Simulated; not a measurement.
The reference is GaN in the zinc blende structure (space group F-43m, No. 216; a = 4.498 Å).

The change: full substitution N → F; the structure is relaxed again.

Method: r2SCAN, PAW, 500 eV (no spin-orbit coupling), earlier PAW set.

Base, band edges from the VBM (valence, conduction): X -2.80, 3.77; W -3.72, 6.74; L -1.00, 5.22; Γ 0.00, 2.17; K -2.25, 5.48; U -2.25, 5.48 eV.

Give the band edges at the high-symmetry points of the new zone, measured from its valence-band maximum.


| point | valence edge (eV) | conduction edge (eV) |
|---|---|---|
| Γ | -3.89 | 6.89 |
| X | 0.00 | 2.21 |
| U | -0.10 | 2.98 |
| K | -0.10 | 2.98 |
| L | -1.13 | 2.74 |
| W | 0.00 | 3.33 |

The gap is 2.21 eV, from W to X; the valence edge is almost level between these points, so the direct gap at X is the same to within 0.01 eV.

Stability against distortions was not tested. As relaxed here, GaF is a hypothetical phase, not in the database extracts checked. This is not the structure that GaN has at room temperature and ambient pressure.
